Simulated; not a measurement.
Bader charge of Cl (e) in related cells

Cell A: NaCl (rock salt, Fm-3m), 2 atoms in the cell, k-point mesh 10×10×10 on the run's own vectors. Conventional cell: a = 5.5813 Å, b = 5.5813 Å, c = 5.5813 Å, α = 90.00°, β = 90.00°, γ = 90.00°.

Cell B: NiCl2 (R-3m), 3 atoms in the cell; spin state with PBE: net moment 2.0 μB a cell, k-point mesh 12×12×12 on the run's own vectors. Conventional cell: a = b = 3.454 Å, c = 17.165 Å, α = β = 90.00°, γ = 120.00°.

Computed with an electronic-structure code (plane waves, PAW), the program's default PAW set, cutoff 420 eV, 500 eV for r2SCAN. The structures are at rest with PBE+D3(BJ); other levels are single points on them. HSE06 runs on coarser k-point meshes. Neutral cells; Fermi-Dirac smearing of at most 0.05 eV in the solids, energies taken to zero width. The lattices are those relaxed with PBE+D3(BJ), so at other levels the solids can be strained, which adds to the spread. The d electrons get no Hubbard U. No search over spin orders was made beyond those shown. A dispersion term ran beside these levels; it doesn't touch the electrons. Electrons of density maxima off the nuclei are shared among the atoms. Mean over the atoms, with the range where they differ; positive means electrons lost.

```tsv
cell	PBE	r2SCAN	HSE06
A	-0.87	-0.88	-0.88
B	-0.49	-0.56	-0.58
```

With PBE the value of B exceeds that of A by 0.38 e. With r2SCAN the value of B exceeds that of A by 0.32 e. With HSE06 the value of B exceeds that of A by 0.3 e.

The program is a first-principles code.
